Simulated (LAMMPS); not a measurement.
Symmetric tilt boundaries about [1-10] in Pd (fcc) at 0 K, each the lowest of many starting structures.

Model: classical force field (static), pair style meam, file library.meam (library.meam-Pd); code LAMMPS.

```csv
rotation (°),energy,Σ,excess volume,plane
70.5,0.630 J/m²,3,0.22 Å,(112)
109,0.050 J/m²,3,0.01 Å,(111)
130,0.888 J/m²,11,0.24 Å,(332)
```

Caution: the potential MEAM library.meam-Pd is a first-neighbour MEAM set with a 4 Å cutoff, used here without a parameter file and away from the static properties it was fitted to.

Caution (row 130): the lowest energy was reached by under three starts, so a lower structure may have been missed.
